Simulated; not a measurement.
```xyz
24
Lattice="4.0540 0.0000 0.0000 0.0000 5.7322 0.0000 0.0000 0.0000 26.5207" Properties=species:S:1:pos:R:3 pbc="T T T"
Zn     0.0000     0.0843     0.1560
Se     2.0270     1.4395    -0.0049
Zn     2.0270     2.8162     2.0549
Se     0.0000     4.2508     2.0549
Zn     0.0000     0.0843     3.9538
Se     2.0270     1.4395     4.1146
Cu     2.0270     2.6926     6.1193
I      0.0000     4.3394     6.2972
Cu     0.0000    -0.0596     8.5346
I      2.0270     1.5326     8.4986
Cu     2.0270     2.7924    10.7717
I      0.0000     4.3884    10.7891
Cu     0.0000    -0.0672    13.0524
I      2.0270     1.5261    13.0460
Cu     2.0270     2.7958    15.3152
I      0.0000     4.3898    15.3152
Cu     0.0000    -0.0672    17.5780
I      2.0270     1.5261    17.5844
Cu     2.0270     2.7924    19.8587
I      0.0000     4.3884    19.8413
Cu     0.0000    -0.0596    22.0958
I      2.0270     1.5326    22.1318
Cu     2.0270     2.6926    24.5111
I      0.0000     4.3394    24.3332
```

These are PBE (plane waves to 420 eV, PAW) values and carry that method's errors. Spin–orbit coupling is left out; PBE gaps are too small against experiment; with elements this heavy it can move edges by tenths of an eV. Its k-point mesh 6×4×1, Fermi–Dirac width 0.01 eV.

Problem. This cell holds two materials in layers. Name them, and give its gap.

Solution. A (110) superlattice of 3 layers of ZnSe and 9 of CuI (both in the zinc blende type), in-plane lattice that of ZnSe; the cell holds Zn3Se3Cu9I9.
| Quantity | Result |
|---|---|
| strain of bulk CuI held on this lattice, in plane and along the normal | -5.70 %, then +5.45 % |
| PBE gap of the superlattice over the mesh and listed points off it | 0.68 eV |
